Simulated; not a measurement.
**AlB2-type YB₂: lattice parameter a by level of theory**

No measured value is used here.

```csv
level (code),value (Å)
LDA,3.246
PBE,3.296
PBEsol,3.273
PBE-D3(BJ),3.266
PBE-D4,3.269
```

The program's density-functional and Hartree–Fock values are scalar-relativistic unless marked +SOC, with PAW data made under PBE.

The program is a first-principles code.
